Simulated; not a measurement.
# A computed series for NaF: response to strain

Base system: NaF in the rock salt structure (space group Fm-3m, No. 225; a = 4.7012 Å). Axes: x, y, z lie along the cube axes.

Strains are applied to the cell and any free atomic positions relax; under biaxial strain the out-of-plane vector relaxes too.

Calculations: PBE/PAW, without spin-orbit coupling.

Candidates:
(a) biaxial strain +1.00 %, plane normal [001], relaxed out of plane
(b) biaxial strain +3.00 %, plane normal [001], relaxed out of plane
(c) biaxial strain +0.50 %, plane normal [001], relaxed out of plane
(d) biaxial strain −0.50 %, plane normal [001], relaxed out of plane

Problem. Order them by out-of-plane strain, highest first.

Solution. (d) biaxial strain −0.50 %, plane normal [001], relaxed out of plane (+0.25 %), (c) biaxial strain +0.50 %, plane normal [001], relaxed out of plane (-0.25 %), (a) biaxial strain +1.00 %, plane normal [001], relaxed out of plane (-0.48 %), (b) biaxial strain +3.00 %, plane normal [001], relaxed out of plane (-1.37 %)

No phonon test of stability was made.
